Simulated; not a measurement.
# PbTiO3 under a change: O → F

Base system: PbTiO₃ in the cubic perovskite structure (space group Pm-3m, No. 221; a = 3.919 Å).

It is then changed as follows: F takes the place of O on all its sites, then cell and atoms are relaxed.

The values are results of PBEsol, no SOC, not measurements. k-mesh 11×11×11 (Γ-centred); smearing 0.05 eV (Fermi–Dirac), for the changed cell.

```json
[
 {"quantity": "volume per atom", "base": "12.04 Å³", "changed": "14.47 Å³", "shift": "+2.43 Å³"},
 {"quantity": "density", "base": "8.36 g/cm³", "changed": "7.16 g/cm³", "shift": "-1.20 g/cm³"},
 {"quantity": "lattice parameter a", "base": "3.919 Å", "changed": "4.167 Å", "shift": "+0.2474 Å"},
 {"quantity": "space group", "base": "Pm-3m (No. 221)", "changed": "Pm-3m (No. 221)", "shift": "–"},
 {"quantity": "shortest interatomic distance", "base": "1.960 Å", "changed": "2.083 Å", "shift": "+0.1237 Å"},
 {"quantity": "band gap", "base": "1.57 eV", "changed": "zero", "shift": "–"}
]
```

With Pb present, leaving out spin-orbit coupling can change the band edges. No phonon test of stability was made. As relaxed here, TiPbF3 is a hypothetical phase, not in the database extracts checked. No Hubbard U is applied, and correlation can decide whether such a compound is a metal. The final runs are not spin-polarised. An odd electron count without spin: TiPbF3. Many cubic perovskites are stable only at high temperature; tilts and polar distortions were not tested. TiPbF3 has a high density of states at the Fermi level and may be magnetic at this level. This is not the structure that PbTiO3 has at room temperature and ambient pressure.
